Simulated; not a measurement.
Take AlRu in the CsCl type structure (space group Pm-3m, No. 221; a = 3.005 Å; relaxed with 0.1 eV smearing) as the base. Axes: x, y, z lie along the cube axes.

Computed with PBE, no SOC.

Base values:

- Volume per atom = 13.57 Å³
- Pressure = 0.0 GPa

It is then changed as follows: biaxial strain −1.25 %, plane normal [111], relaxed out of plane (Cartesian); in-plane vectors clamped, the third vector and the atoms free.

Question: What happens to the energy relative to the base?

Answer: The energy increases by 5.6 meV/atom.

Question: How does this affect the volume per atom?

Answer: The volume per atom falls by 0.222 Å³, from 13.57 Å³ to 13.34 Å³.

Question: What happens to the pressure?

Answer: The pressure (mean of the normal stresses, compression positive) goes from zero to 3.6 GPa.

Whether these cells are dynamically stable was not tested. The final runs are not spin-polarised.
